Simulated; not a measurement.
Consider Ge in the diamond structure (space group Fd-3m, No. 227).

```xyz
2
Lattice="0.0000 2.8381 2.8381 2.8381 0.0000 2.8381 2.8381 2.8381 0.0000" Properties=species:S:1:pos:R:3 pbc="T T T"
Ge     2.8381     2.8381     2.8381
Ge     4.2571     4.2571     4.2571
```

The other end (x = 1) is Si in the diamond structure (space group Fd-3m, No. 227): 20.05 Å³/atom, gap 0.47 eV.

Method: Kohn–Sham DFT with the PBEsol functional, run with PAW and 420 eV plane waves, spin-orbit coupling left out.

Base values:

| Property | Result |
|---|---|
| Volume per atom | 22.86 Å³ |
| Band gap | zero |

One thing is altered: a fraction x = 0.5 of the Ge sites is given to Si, ordered in a cell of 8 atoms (starting symmetry C2/c) and fully relaxed.

Starting cell:

```
CELL_PARAMETERS angstrom
     -5.55759     0.00000     0.00000
      0.00000     0.00000    -5.55759
      2.77879    -5.55759     2.77879
ATOMIC_POSITIONS crystal
  Ge 0.25000 0.25000 0.50000
  Si 0.00000 0.50000 0.00000
  Si 0.75000 0.75000 0.50000
  Ge 0.50000 0.00000 0.00000
  Si 0.87500 0.87500 0.25000
  Si 0.62500 0.12500 0.75000
  Ge 0.37500 0.37500 0.25000
  Ge 0.12500 0.62500 0.75000
```

### Question
How does this affect the volume per atom and band gap?

### Answer
The volume per atom decreases by 1.57 Å³, from 22.86 Å³ to 21.29 Å³; the band gap becomes 0.43 eV (base: zero).

Each cell is one ordered arrangement of few atoms, which overstates ordering effects compared with a random alloy. Stability against distortions was not tested. A zero or small gap of Ge can be the functional's error rather than a property of the material.
